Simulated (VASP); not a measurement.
**BaTiO3: energy against volume**

BaTiO3 (cubic perovskite, Pm-3m, 12.645 Å³/atom and stress up to 0.08 GPa in the relaxed cell, cube axes along x, y and z) under an equal strain ε along all three axes. PBEsol in VASP (plane waves, PAW), 600 eV, 8×8×8 Γ-centred mesh, Gaussian smearing 0.05 eV; ions are relaxed, or left where forces stay under 0.02 eV/Å, within the symmetry of each cell.

Here V stands for volume and E for E less E0.

```csv
volume (Å³/atom),E less E0 (meV/atom),pressure (GPa)
11.541,?,?
11.901,28.40,12.35
12.084,15.90,8.91
12.269,7.14,5.69
12.456,1.89,2.70
12.645,0.00,-0.08
12.835,1.29,-2.65
13.028,5.57,-5.06
13.222,12.72,-7.28
13.419,22.59,-9.34
```

Taking the third-order Birch-Murnaghan form, a cubic in V^(-2/3) for E over the 9 complete rows: With u = V^(-2/3) - 0.184, the rows have u = 0.007842, 0.005901, 0.003987, 0.002101, 0.000241, -0.001581, -0.003387, -0.005158, -0.006913. Least squares gives E = -0.007 - 79.88·u + 466349·u² + 727638·u³. Residuals (row less fit): 0.003, -0.010, 0.006, 0.000, -0.001, 0.008, -0.015, 0.008, -0.001; standard error 0.010 (degrees of freedom: 5). Its minimum lies at u = 0.000086, so V0 = (0.184086)^(-3/2) = 12.66. There d²E/du² = 933100 and d³E/du³ = 4366000, so B0 = (4/9) × 12.66^(-7/3) × 933100 × 0.160218 = 178 GPa (the last factor turns the table's units into GPa).

Q: Estimate the missing E (V = 11.541); what did the run itself give?

A: u = 0.011811, so E = -0.007 - 79.88 × 0.011811 + 466349 × 0.011811² + 727638 × 0.011811³ = 65.304 meV/atom. The calculation gives 65.35 meV/atom, 0.046 meV/atom above the prediction (0.1 % of the range of E once this row is included). The row lies outside the fitted rows, so this is an extrapolation. From the scatter of the fitted rows alone, a prediction at this place has a standard error of 0.048 meV/atom, so the miss is 1.0 times that.

The primitive cell can neither tilt nor turn polar against its symmetry, as such crystals can under strain. Other structures, which can take over under pressure, weren't tried. The same form fitted to the pressure column gives B0' = 4.6. BaTiO3 is here the ideal cubic form; the compound distorts at low or room temperature. Rows are the converged runs of the series near zero and its far end; series whose fitted rows scatter by over a few per cent of the range, as at a crossing or softening among them, aren't shown in this form.
